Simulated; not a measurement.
**B on the In site in zinc-blende InP**

Method: PBE, PAW (plane waves to 420 eV). Set-up: 64-site cell; 2×2×2 shifted k-points; start: the In site; no spin–orbit coupling; energies good to tenths of an eV.

Neighbours after relaxation, in Å: of the B atom: P 2.10, P 2.10, P 2.10, P 2.11.

Formation energies E_f are those of the neutral cell. Chemical conditions: In-rich (Δμ(In) = 0.00 eV, Δμ(B) = -0.37 eV, bounded by zinc-blende BP; only phases computed here count, gases as isolated molecules at 0 K); P-rich (Δμ(In) = -0.49 eV, Δμ(B) = -0.86 eV, bounded by zinc-blende BP; only phases computed here count, gases as isolated molecules at 0 K). Reference phases: B: alpha boron, In: tetragonal indium.

```json
[
 {"charge": "0", "moment (μB)": "not spin-polarised", "largest move off a lattice site (Å)": "0.48", "E_f, In-rich (eV)": "2.03", "E_f, P-rich (eV)": "2.03"}
]
```
